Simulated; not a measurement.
Start of a relaxation of PtSe2 on PtSe2 (PtSe2 octahedral (1T)):

```yaml
crystal:
  lattice:
    - [13.36482, 0.00000, 0.00000]
    - [-6.68241, 11.57427, 0.00000]
    - [0.00000, 0.00000, 26.49000]
  atoms:
    - { symbol: Se, position: [0.17949, 0.05128, 0.33975] }
    - { symbol: Se, position: [0.25641, 0.35897, 0.33975] }
    - { symbol: Se, position: [0.33333, 0.66667, 0.33975] }
    - { symbol: Se, position: [0.41026, 0.97436, 0.33975] }
    - { symbol: Se, position: [0.48718, 0.28205, 0.33975] }
    - { symbol: Se, position: [0.56410, 0.58974, 0.33975] }
    - { symbol: Se, position: [0.64103, 0.89744, 0.33975] }
    - { symbol: Se, position: [0.71795, 0.20513, 0.33975] }
    - { symbol: Se, position: [0.79487, 0.51282, 0.33975] }
    - { symbol: Se, position: [0.87180, 0.82051, 0.33975] }
    - { symbol: Se, position: [0.94872, 0.12821, 0.33975] }
    - { symbol: Se, position: [0.02564, 0.43590, 0.33975] }
    - { symbol: Se, position: [0.10256, 0.74359, 0.33975] }
    - { symbol: Pt, position: [0.00000, 0.00000, 0.38920] }
    - { symbol: Pt, position: [0.07692, 0.30769, 0.38920] }
    - { symbol: Pt, position: [0.15385, 0.61538, 0.38920] }
    - { symbol: Pt, position: [0.23077, 0.92308, 0.38920] }
    - { symbol: Pt, position: [0.30769, 0.23077, 0.38920] }
    - { symbol: Pt, position: [0.38462, 0.53846, 0.38920] }
    - { symbol: Pt, position: [0.46154, 0.84615, 0.38920] }
    - { symbol: Pt, position: [0.53846, 0.15385, 0.38920] }
    - { symbol: Pt, position: [0.61538, 0.46154, 0.38920] }
    - { symbol: Pt, position: [0.69231, 0.76923, 0.38920] }
    - { symbol: Pt, position: [0.76923, 0.07692, 0.38920] }
    - { symbol: Pt, position: [0.84615, 0.38462, 0.38920] }
    - { symbol: Pt, position: [0.92308, 0.69231, 0.38920] }
    - { symbol: Se, position: [0.12820, 0.17949, 0.43866] }
    - { symbol: Se, position: [0.20513, 0.48718, 0.43866] }
    - { symbol: Se, position: [0.28205, 0.79487, 0.43866] }
    - { symbol: Se, position: [0.35897, 0.10256, 0.43866] }
    - { symbol: Se, position: [0.43590, 0.41026, 0.43866] }
    - { symbol: Se, position: [0.51282, 0.71795, 0.43866] }
    - { symbol: Se, position: [0.58974, 0.02564, 0.43866] }
    - { symbol: Se, position: [0.66667, 0.33333, 0.43866] }
    - { symbol: Se, position: [0.74359, 0.64103, 0.43866] }
    - { symbol: Se, position: [0.82051, 0.94872, 0.43866] }
    - { symbol: Se, position: [0.89744, 0.25641, 0.43866] }
    - { symbol: Se, position: [0.97436, 0.56410, 0.43866] }
    - { symbol: Se, position: [0.05128, 0.87179, 0.43866] }
    - { symbol: Se, position: [0.20513, 0.71795, 0.56134] }
    - { symbol: Se, position: [0.28205, 0.48718, 0.56134] }
    - { symbol: Se, position: [0.51282, 0.79487, 0.56134] }
    - { symbol: Se, position: [0.12821, 0.94872, 0.56134] }
    - { symbol: Se, position: [0.35897, 0.25641, 0.56134] }
    - { symbol: Se, position: [0.58974, 0.56410, 0.56134] }
    - { symbol: Se, position: [0.82051, 0.87179, 0.56134] }
    - { symbol: Se, position: [0.43590, 0.02564, 0.56134] }
    - { symbol: Se, position: [0.66667, 0.33333, 0.56134] }
    - { symbol: Se, position: [0.89744, 0.64103, 0.56134] }
    - { symbol: Se, position: [0.74359, 0.10256, 0.56134] }
    - { symbol: Se, position: [0.97436, 0.41026, 0.56134] }
    - { symbol: Se, position: [0.05128, 0.17949, 0.56134] }
    - { symbol: Pt, position: [0.07692, 0.76923, 0.61080] }
    - { symbol: Pt, position: [0.15385, 0.53846, 0.61080] }
    - { symbol: Pt, position: [0.38462, 0.84615, 0.61080] }
    - { symbol: Pt, position: [0.00000, 0.00000, 0.61080] }
    - { symbol: Pt, position: [0.23077, 0.30769, 0.61080] }
    - { symbol: Pt, position: [0.46154, 0.61538, 0.61080] }
    - { symbol: Pt, position: [0.69231, 0.92308, 0.61080] }
    - { symbol: Pt, position: [0.30769, 0.07692, 0.61080] }
    - { symbol: Pt, position: [0.53846, 0.38462, 0.61080] }
    - { symbol: Pt, position: [0.76923, 0.69231, 0.61080] }
    - { symbol: Pt, position: [0.61538, 0.15385, 0.61080] }
    - { symbol: Pt, position: [0.84615, 0.46154, 0.61080] }
    - { symbol: Pt, position: [0.92308, 0.23077, 0.61080] }
    - { symbol: Se, position: [0.25641, 0.89744, 0.66025] }
    - { symbol: Se, position: [0.33333, 0.66667, 0.66025] }
    - { symbol: Se, position: [0.56410, 0.97436, 0.66025] }
    - { symbol: Se, position: [0.17949, 0.12821, 0.66025] }
    - { symbol: Se, position: [0.41026, 0.43590, 0.66025] }
    - { symbol: Se, position: [0.64103, 0.74359, 0.66025] }
    - { symbol: Se, position: [0.87179, 0.05128, 0.66025] }
    - { symbol: Se, position: [0.48718, 0.20513, 0.66025] }
    - { symbol: Se, position: [0.71795, 0.51282, 0.66025] }
    - { symbol: Se, position: [0.94872, 0.82051, 0.66025] }
    - { symbol: Se, position: [0.79487, 0.28205, 0.66025] }
    - { symbol: Se, position: [0.02564, 0.58974, 0.66025] }
    - { symbol: Se, position: [0.10256, 0.35897, 0.66025] }
```

These are PBE+D3(BJ) (plane waves to 420 eV, PAW) values and carry that method's errors. Scalar-relativistic, without spin–orbit coupling. Its k-point mesh 3×3×1, Fermi–Dirac width 0.01 eV. A dipole correction is on.

Held fixed: the whole cell; free forces relaxed under 0.02 eV/Å.

Question: What does it relax into, and how much energy is released?

Answer: The energy falls by 0.162 eV, and the end has space group P312, which the start had and the run cannot lower; the largest move of an atom within the cell is 0.101 Å (Se50).

```yaml
crystal:
  lattice:
    - [13.36482, 0.00000, 0.00000]
    - [-6.68241, 11.57427, 0.00000]
    - [0.00000, 0.00000, 26.49000]
  atoms:
    - { symbol: Se, position: [0.17900, 0.05102, 0.34238] }
    - { symbol: Se, position: [0.25550, 0.35829, 0.34192] }
    - { symbol: Se, position: [0.33333, 0.66667, 0.34205] }
    - { symbol: Se, position: [0.40934, 0.97323, 0.34243] }
    - { symbol: Se, position: [0.48819, 0.28256, 0.34169] }
    - { symbol: Se, position: [0.56389, 0.59066, 0.34243] }
    - { symbol: Se, position: [0.64171, 0.89721, 0.34192] }
    - { symbol: Se, position: [0.71744, 0.20563, 0.34169] }
    - { symbol: Se, position: [0.79437, 0.51181, 0.34169] }
    - { symbol: Se, position: [0.87202, 0.82100, 0.34238] }
    - { symbol: Se, position: [0.94898, 0.12798, 0.34238] }
    - { symbol: Se, position: [0.02677, 0.43611, 0.34243] }
    - { symbol: Se, position: [0.10279, 0.74450, 0.34192] }
    - { symbol: Pt, position: [0.00000, 0.00000, 0.39285] }
    - { symbol: Pt, position: [0.07682, 0.30733, 0.39264] }
    - { symbol: Pt, position: [0.15401, 0.61609, 0.39221] }
    - { symbol: Pt, position: [0.23052, 0.92318, 0.39264] }
    - { symbol: Pt, position: [0.30838, 0.23101, 0.39180] }
    - { symbol: Pt, position: [0.38391, 0.53792, 0.39221] }
    - { symbol: Pt, position: [0.46208, 0.84599, 0.39221] }
    - { symbol: Pt, position: [0.53788, 0.15331, 0.39206] }
    - { symbol: Pt, position: [0.61543, 0.46212, 0.39206] }
    - { symbol: Pt, position: [0.69267, 0.76948, 0.39264] }
    - { symbol: Pt, position: [0.76899, 0.07738, 0.39180] }
    - { symbol: Pt, position: [0.84669, 0.38457, 0.39206] }
    - { symbol: Pt, position: [0.92262, 0.69162, 0.39180] }
    - { symbol: Se, position: [0.13084, 0.17991, 0.44200] }
    - { symbol: Se, position: [0.20373, 0.48743, 0.44183] }
    - { symbol: Se, position: [0.28370, 0.79627, 0.44183] }
    - { symbol: Se, position: [0.35885, 0.10328, 0.44245] }
    - { symbol: Se, position: [0.43561, 0.41025, 0.44227] }
    - { symbol: Se, position: [0.51257, 0.71630, 0.44183] }
    - { symbol: Se, position: [0.58975, 0.02536, 0.44227] }
    - { symbol: Se, position: [0.66667, 0.33333, 0.44036] }
    - { symbol: Se, position: [0.74442, 0.64115, 0.44245] }
    - { symbol: Se, position: [0.82009, 0.95093, 0.44200] }
    - { symbol: Se, position: [0.89672, 0.25558, 0.44245] }
    - { symbol: Se, position: [0.97464, 0.56439, 0.44227] }
    - { symbol: Se, position: [0.04907, 0.86916, 0.44200] }
    - { symbol: Se, position: [0.20373, 0.71630, 0.55817] }
    - { symbol: Se, position: [0.28370, 0.48743, 0.55817] }
    - { symbol: Se, position: [0.51257, 0.79627, 0.55817] }
    - { symbol: Se, position: [0.13084, 0.95093, 0.55800] }
    - { symbol: Se, position: [0.35885, 0.25558, 0.55755] }
    - { symbol: Se, position: [0.58975, 0.56439, 0.55773] }
    - { symbol: Se, position: [0.82009, 0.86916, 0.55800] }
    - { symbol: Se, position: [0.43561, 0.02536, 0.55773] }
    - { symbol: Se, position: [0.66667, 0.33333, 0.55964] }
    - { symbol: Se, position: [0.89672, 0.64115, 0.55755] }
    - { symbol: Se, position: [0.74442, 0.10328, 0.55755] }
    - { symbol: Se, position: [0.97464, 0.41025, 0.55773] }
    - { symbol: Se, position: [0.04907, 0.17991, 0.55800] }
    - { symbol: Pt, position: [0.07682, 0.76948, 0.60736] }
    - { symbol: Pt, position: [0.15401, 0.53792, 0.60779] }
    - { symbol: Pt, position: [0.38391, 0.84599, 0.60779] }
    - { symbol: Pt, position: [0.00000, 0.00000, 0.60715] }
    - { symbol: Pt, position: [0.23052, 0.30733, 0.60736] }
    - { symbol: Pt, position: [0.46208, 0.61609, 0.60779] }
    - { symbol: Pt, position: [0.69267, 0.92318, 0.60736] }
    - { symbol: Pt, position: [0.30838, 0.07738, 0.60820] }
    - { symbol: Pt, position: [0.53788, 0.38457, 0.60794] }
    - { symbol: Pt, position: [0.76899, 0.69162, 0.60820] }
    - { symbol: Pt, position: [0.61543, 0.15331, 0.60794] }
    - { symbol: Pt, position: [0.84669, 0.46212, 0.60794] }
    - { symbol: Pt, position: [0.92262, 0.23101, 0.60820] }
    - { symbol: Se, position: [0.25550, 0.89721, 0.65808] }
    - { symbol: Se, position: [0.33333, 0.66667, 0.65795] }
    - { symbol: Se, position: [0.56389, 0.97323, 0.65757] }
    - { symbol: Se, position: [0.17900, 0.12798, 0.65762] }
    - { symbol: Se, position: [0.40934, 0.43611, 0.65757] }
    - { symbol: Se, position: [0.64171, 0.74450, 0.65808] }
    - { symbol: Se, position: [0.87202, 0.05102, 0.65762] }
    - { symbol: Se, position: [0.48819, 0.20563, 0.65831] }
    - { symbol: Se, position: [0.71744, 0.51181, 0.65831] }
    - { symbol: Se, position: [0.94898, 0.82100, 0.65762] }
    - { symbol: Se, position: [0.79437, 0.28256, 0.65831] }
    - { symbol: Se, position: [0.02677, 0.59066, 0.65757] }
    - { symbol: Se, position: [0.10279, 0.35829, 0.65808] }
```
